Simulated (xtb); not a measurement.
xtb 6.7.1, GFN2-xTB: Mn(Cl)(hfac)(OH2)2, charge 0, multiplicity 6, 22 atoms. The geometry is a generated start, not checked to be a minimum at this level.

- run flags = --grad
- method = GFN2-xTB
- --acc = 1 (default)
- --etemp (K) = 300 (default)
- basis functions = 85
- valence electrons = 105

```xyz
22

Mn     0.2918     1.7049     0.8636
Cl     1.0273     3.3613     1.9131
F     -0.0294    -2.2306     2.3514
C      0.8976    -2.4433     1.3838
F      0.5025    -3.5263     0.7130
F      2.0318    -2.7574     2.0143
C      1.0181    -1.1699     0.5299
C      0.7261    -1.2541    -0.8326
C      0.4528    -0.0854    -1.5481
C     -0.0968    -0.2689    -2.9736
F     -0.5618     0.8862    -3.4642
F      0.8278    -0.7261    -3.8272
F     -1.1174    -1.1426    -3.0128
O      0.5044     1.0983    -1.1200
O      1.2690    -0.1260     1.1949
H      0.5860    -2.2127    -1.3012
O     -1.6043     2.7727    -0.1582
H     -1.5372     2.6880    -1.1181
H     -1.6433     3.7139     0.0473
O     -1.2392     0.7089     2.4274
H     -1.2887     1.2096     3.2514
H     -1.0172    -0.2003     2.6657
```

Charge 0 and multiplicity 6 are set for this test and not shown to be the ground state. GFN-xTB has no spin term: --uhf 5 sets the occupations alone.

One run each on 1 thread. Values of broydamp tried: 0.02, 0.05, 0.1, 0.2, 0.4 (default), 0.6, 0.8, 1.

Question: Which value of broydamp needs the fewest SCC iterations, and what happens away from it?

Answer: Fewest SCC iterations, within one of each other: 0.2 with 19, 0.4 (default) with 18. The count rises to 31 at 0.02. All converge to one solution.

| broydamp | SCC iterations | end |
|---|---|---|
| 0.02 | 31 | same solution |
| 0.05 | 27 | same solution |
| 0.1 | 23 | same solution |
| 0.2 | 19 | same solution |
| 0.4 (default) | 18 | same solution |
| 0.6 | 21 | same solution |
| 0.8 | 20 | same solution |
| 1 | 22 | same solution |
